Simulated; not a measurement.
Consider Mg2Ge in the anti-fluorite structure (space group Fm-3m, No. 225; a = 6.421 Å). Axes: x, y, z lie along the cube axes.

All numbers come from Kohn–Sham DFT with the PBE functional, run with PAW and 420 eV plane waves, no SOC.

A first run, uniaxial strain ε_xx = −1.74 %, gives secant values C11 ≈ 110 GPa and C12 ≈ 23 GPa from its stress. A second run applies isotropic strain +2.10 %.

What does linear elasticity predict for the bulk modulus −ΔP/(ΔV/V₀) in the second run, and what does the run give?

Linear elasticity: (C11 + 2 C12)/3 = 52 GPa. The run gives 42 GPa; any difference comes from nonlinear terms at these strains and numerical noise.

No phonon test of stability was made.
